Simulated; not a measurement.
Defect migration in TiO2 (Pbcn): interstitial O, charge state -2. Computed with PBE, PAW (plane waves to 420 eV).

Settings: 96 host sites, the relaxed PBE lattice, the Γ point alone, smearing 0.01 eV, spin-restricted, no image-charge correction. No zero-point or tunnelling terms. The charge state is imposed; whether it is stable for some Fermi level was not computed. Sites that were not tried may lie lower.

Barriers: single points on a 2×2×2 k-point mesh shifted by half a step at the bands' geometries (they differ from the bands' own by up to 0.05 eV, and are uncertain by about as much).

A. several atoms move together, O the farthest; the atom moves 0.89 Å along (-0.03, 0.00, -0.18) of the unit cell; the moving atom starts with neighbours O at 2.11, 2 O at 2.23, O at 2.51, O at 2.55, O at 2.57; Ti at 2.01, Ti at 2.08, Ti at 2.10, Ti at 2.14 Å and ends with O at 2.11, 2 O at 2.23, O at 2.51, O at 2.55, O at 2.57; Ti at 2.01, Ti at 2.08, Ti at 2.10, Ti at 2.14 Å; saddle order not checked, on a symmetry element.
B. several atoms move together, O the farthest; the atom moves 1.00 Å along (0.14, 0.09, -0.12) of the unit cell; the moving atom starts with neighbours O at 2.11, O at 2.35, 2 O at 2.37; Ti at 2.06, 2 Ti at 2.09, Ti at 2.10 Å and ends with O at 2.18, O at 2.19, O at 2.30, O at 2.36, O at 2.57, O at 2.60; Ti at 2.06, Ti at 2.09, Ti at 2.13, Ti at 2.20 Å; saddle order not checked.

A band can be held on a symmetry element, so unchecked saddle points there may be too high.

Q: Put the candidates in order of forward barrier, lowest first, for PBE, PAW.

A: A (0.25 eV), B (0.46 eV)
